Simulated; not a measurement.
# Input and output of a self-consistent single point for CaPdF6 (R-3, 8 atoms in the cell) (unnamed code)

Computed with LDA (PW92), default PAW files made with PBE (plane waves; the unnamed code).

The input file:

Unnamed-code input:
```yaml
crystal:
  lattice:
    - [2.57821700, 1.48853400, 4.90646800]
    - [-2.57821700, 1.48853400, 4.90646800]
    - [0.00000000, -2.97706800, 4.90646800]
  atoms:
    - { symbol: Ca, position: [0.50000000, 0.50000000, 0.50000000] }
    - { symbol: Pd, position: [0.00000000, 0.00000000, 0.00000000] }
    - { symbol: F, position: [0.38449000, 0.06380700, 0.78174000] }
    - { symbol: F, position: [0.61551000, 0.93619300, 0.21826000] }
    - { symbol: F, position: [0.78174000, 0.38449000, 0.06380700] }
    - { symbol: F, position: [0.21826000, 0.61551000, 0.93619300] }
    - { symbol: F, position: [0.06380700, 0.78174000, 0.38449000] }
    - { symbol: F, position: [0.93619300, 0.21826000, 0.61551000] }
basis:
  ecutwfc: 30.9 Ry
kpoints:
  mp_grid: { grid: [6, 6, 6] }
hamiltonian:
  xc: lda
  pseudopotentials: { kind: paw }
scf:
  occupations: { method: fixed }
output:
  forces: true
  eigenvalues: true
  stress: true
```

Output, abridged:

```
WARN dft: RAYON_NUM_THREADS=1 ignored (pool sized by the plan → 1); use --threads N
Pseudopotentials: kind: paw
Pseudopotential: Ca, paw, valence charge 10
Pseudopotential: Pd, paw, valence charge 18
Pseudopotential: F, paw, valence charge 7
Crystal: 8 atoms, lattice volume = 112.979 Å³
Basis set: ecut = 420.4159175005146 eV, 2225 PW (Γ)
Bands: 43, of which v1, the nominal top of the filled ones, is band 35 counted from 1 (34 counted from 0)
Symmetry: 6 space group operations
Space group: R-3 (ITA 148), of the structure as read, at distance tolerance 4.8e-5 Å
k-points: 40 of 216
PAW frozen core: Ca, regenerated for the run's functional, and the local potential with it
PAW frozen core: Pd, regenerated for the run's functional, and the local potential with it
PAW frozen core: F, regenerated for the run's functional, and the local potential with it
Initial density: superposition of atomic densities (neutral atoms: chi_scale 0, normalization atom), corrected by the library's trained network
Initial wavefunctions: pseudopotential atomic-orbital guess
Eigensolver: davidson
Functional: x = slater, c = lda
SCF iter   1: F=—  HF=-13381.382778 eV  |F-HF|=—  |Δ(HF+E_count)|=         —  Δρ=1.87e-2  dr2=2.71e-1  ethr=1.77e-3  ⟨swp⟩=5.1  Hψ=6170  notcnv=0  defer=237
all-band conjugate gradients solve this SCF's bands
preconditioner: auto → Resta (q_TF=auto, 2.519 Å⁻¹)
SCF iter   2: F=—  HF=-13381.310292 eV  |F-HF|=—  |Δ(HF+E_count)|=   7.25e-2  Δρ=6.37e-3  dr2=3.32e-2  ethr=3.87e-4  ⟨swp⟩=2.0  Hψ=2823  notcnv=0  defer=237
SCF iter   3: F=—  HF=-13381.304464 eV  |F-HF|=—  |Δ(HF+E_count)|=   5.83e-3  Δρ=2.56e-3  dr2=5.79e-3  ethr=4.75e-5  ⟨swp⟩=2.1  Hψ=2483  notcnv=0  defer=240
SCF iter   4: F=—  HF=-13381.303484 eV  |F-HF|=—  |Δ(HF+E_count)|=   9.80e-4  Δρ=1.23e-3  dr2=1.49e-3  ethr=8.28e-6  ⟨swp⟩=2.0  Hψ=1712  notcnv=0  defer=239
SCF iter   5: F=—  HF=-13381.303175 eV  |F-HF|=—  |Δ(HF+E_count)|=   3.09e-4  Δρ=2.82e-4  dr2=9.46e-5  ethr=2.13e-6  ⟨swp⟩=2.6  Hψ=2667  notcnv=0  defer=227
SCF iter   6: F=—  HF=-13381.303166 eV  |F-HF|=—  |Δ(HF+E_count)|=   9.75e-6  Δρ=3.61e-5  dr2=1.78e-6  ethr=1.35e-7  ⟨swp⟩=2.6  Hψ=2775  notcnv=0  defer=161
SCF iter   7: F=-13381.303166 eV  HF=-13381.303166 eV  |F-HF|=1.73e-8  |Δ(HF+E_count)|=   6.84e-7  Δρ=6.24e-6  dr2=4.59e-8  ethr=1.43e-10  ⟨swp⟩=12.1  Hψ=10715  notcnv=0
SCF 1 converged in 7 iterations: F = -13381.303166 eV  dr2 = 4.59e-8
SCF converged after 7 iterations
Free energy (F): -13381.303166 eV
Harris-Foulkes:  -13381.303166 eV  (|F-HF|=1.73e-8)
Internal energy: -13381.303166 eV  (E = F + TS)
E sigma→0 (E₀):  -13381.303166 eV
Fermi energy:    2.455590 eV
--- Per-component energies (eV) ---
  E_band       = -850.272785
  E_kinetic    = 2004.728142
  E_local      = -7868.174513  (includes V_loc(G=0)·N_el)
  E_nonlocal   = 742.055567
  E_hartree    = 3020.735678
  E_xc         = -765.371409
  E_vxc        = -979.924625  (∫ρ·V_xc dr)
  E_paw        = -5557.979407  (= ΣΔE_a)
  E_vpaw       = -790.442523  (= ΣTr[D̂ρ^β])
  E_aug_tail   = 0.012177  (compensation charges beyond the density's cutoff)
  E_ewald      = -4958.952812
  E_core_change = 1.643410  (= ΣΔE_core)
  E_smearing   = -0.000000  (= −TS)
  E_closure    = -0.000000  (closes the sum)
  Σ components = -13381.303166   (vs F -13381.303166, Δ=0.00e0)
--- Forces (eV/Å), atoms counted from 1 ---
  atom   1  Ca    -0.00000000     0.00000000     0.00000000
  atom   2  Pd     0.00000000     0.00000000     0.00000000
  atom   3  F     -0.31690369    -0.21251655    -0.17741853
  atom   4  F      0.31690369     0.21251655     0.17741853
  atom   5  F      0.34249658    -0.16818837    -0.17741853
  atom   6  F     -0.34249658     0.16818837     0.17741853
  atom   7  F     -0.02559289     0.38070492    -0.17741853
  atom   8  F      0.02559289    -0.38070492     0.17741853
  max |Σ_I F_I| component: 0.00e0 eV/Å
--- Stress (GPa, compression-positive) ---
       -5.691631      -0.000001      -0.000000
        0.000001      -5.691631       0.000000
       -0.000000       0.000000      -5.952705
  P = ⅓ Tr σ = -5.7787 GPa (-57.787 kbar)
  The stress holds the Pulay correction. Without it, at fixed plane waves, as pw.x and ABINIT print it: P = -6.7148 GPa
--- Band table (eV; the first three rows and the last of 40) ---
  k-point 0: bands = ["-82.7714", "-48.5134", "-48.4618", "-48.4618", "-34.3204", "-18.7974", "-18.4132", "-18.3575", "-18.3575", "-18.2980", "-18.2980", "-15.3738", "-15.3738", "-15.3343", "-3.4192", "-3.4192", "-2.4054", "-2.1431", "-2.1161", [...]
  k-point 1: bands = ["-82.7714", "-48.5134", "-48.4618", "-48.4618", "-34.3203", "-18.8097", "-18.4614", "-18.4294", "-18.3085", "-18.2679", "-18.2320", "-15.3815", "-15.3777", "-15.3426", "-3.3893", "-3.3806", "-2.3324", "-2.1622", "-2.0925", [...]
  k-point 2: bands = ["-82.7714", "-48.5134", "-48.4618", "-48.4618", "-34.3201", "-18.8297", "-18.5095", "-18.5017", "-18.2645", "-18.2149", "-18.1626", "-15.3976", "-15.3855", "-15.3589", "-3.3370", "-3.3012", "-2.2495", "-2.1295", "-1.9688", [...]
  k-point 39: bands = ["-82.7714", "-48.5134", "-48.4618", "-48.4618", "-34.3203", "-18.8877", "-18.4935", "-18.4935", "-18.2942", "-18.1424", "-18.1424", "-15.4016", "-15.4016", "-15.3769", "-3.2736", "-3.2736", "-2.2064", "-1.9282", "-1.9282", [...]
```

The run converged in 7 iterations.

The starting cell comes from a database of computed structures (which also holds hypothetical and non-ambient phases and stackings), without a prior relaxation at this level. Its lattice was rescaled by up to half a per cent. With a pressure of about -6 GPa the cell is away from its equilibrium volume at this level. The unnamed code's pressure includes its estimate of the finite-basis (Pulay) stress. Without the estimate this run gives -6.71 GPa.
